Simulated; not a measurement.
A run: InAs with a change (uniaxial strain ε_zz = +2.00 %); PBE, PAW, 420 eV (no spin-orbit coupling).

Input:

Input:
```yaml
crystal:
  lattice:
    - [0, 3.0931682116, 3.1550315758]
    - [3.0931682116, 0, 3.1550315758]
    - [3.0931682116, 3.0931682116, 0]
  atoms:
    - { symbol: In, position: [0, 0, 0] }
    - { symbol: As, position: [0.25, 0.25, 0.25] }
basis: { ecutwfc: 420, ecutrho_ratio: 4, xc_grid: 2, fft_grid_basis: typed }
kpoints: { mp_grid: { grid: [9, 9, 9] } }
hamiltonian:
  xc: pbe
  dispersion: none
  pseudopotentials: { kind: paw }
scf: { occupations: { method: fermi_dirac, width: 0.05 }, convergence: { dr2_threshold: 0.0000000002 } }
relax: { f_tol: 0.005, max_steps: 50 }
output: { forces: true, stress: true }
checkpoint: { write: state.ck, write_every: 1000 }
```

Output (explanatory and most iteration lines left out):

```
Relaxation: its limit of steps is 50 (relax.max_steps)
Pseudopotential: In, paw, valence charge 13
Pseudopotential: As, paw, valence charge 15
Crystal: 2 atoms, lattice volume = 60.373 Å³
Basis set: ecut = 420 eV, 1211 PW (Γ), exchange–correlation on 60×60×60 points (8 copies of the dense FFT grid, shifted against one another)
Bands: 18, of which v1, the nominal top of the filled ones, is band 14 counted from 1 (13 counted from 0)
Symmetry: 8 space group operations
Space group: I-4m2 (ITA 119), of the structure as read, at distance tolerance 3.9e-5 Å
k-points: 75 of 729 (time reversal used)
Functional: x = pbe(κ = 0.804, μ = 0.2195149727645171), c = pbe(β = 0.06672455060314922)
SCF iter   1: F=—  HF=-10454.465813 eV  |F-HF|=—  |Δ(HF+E_count)|=         —  Δρ=2.43e-3  dr2=8.01e-3  ethr=1.77e-3  ⟨swp⟩=6.0  Hψ=6513  notcnv=0
SCF iter   2: F=—  HF=-10454.462839 eV  |F-HF|=—  |Δ(HF+E_count)|=   2.97e-3  Δρ=9.42e-4  dr2=6.84e-4  ethr=2.86e-5  ⟨swp⟩=2.0  Hψ=2910  notcnv=0
SCF 1 converged in 8 iterations: F = -10454.462816 eV  dr2 = 5.71e-11
relax step   1: F+E_penalty+E_count = -10454.46281633 eV  Δ(F+E_penalty+E_count) = +0.000e0 eV  max|allowed force component| = 6.072e-17 eV/Å  Δτ_max = 0.0000 Å  (8 SCF iters, accepted)
SCF converged after 8 iterations
Free energy (F): -10454.462816 eV
Internal energy: -10454.462351 eV  (E = F + TS)
E sigma→0 (E₀):  -10454.462584 eV
Entropy (-TS):   -0.000465 eV (-0.233 meV/atom)
Fermi energy:    6.801859 eV
--- Forces (eV/Å), atoms counted from 1 ---
  atom   1  In     0.00000000    -0.00000000     0.00000000
  atom   2  As    -0.00000000    -0.00000000     0.00000000
--- Stress (GPa, compression-positive) ---
       -0.685985       0.000000      -0.000000
        0.000000      -0.685985       0.000000
       -0.000000       0.000000      -1.368885
  P = ⅓ Tr σ = -0.9136 GPa (-9.136 kbar)
--- Relaxed structure (1 steps of the walk, 1 accepted, 0 SCFs on fresh bases) ---
  atoms:
    - { symbol: In, position: [0.0, 0.0, 0.0] }
    - { symbol: As, position: [0.25, 0.25, 0.25] }
```

The mesh was chosen for an insulator and is coarse for the gapless case. Whether these cells are dynamically stable was not tested. The final runs are not spin-polarised. The cell was made from InAs in the zinc blende structure (space group F-43m, No. 216) by this change: uniaxial strain ε_zz = +2.00 %.
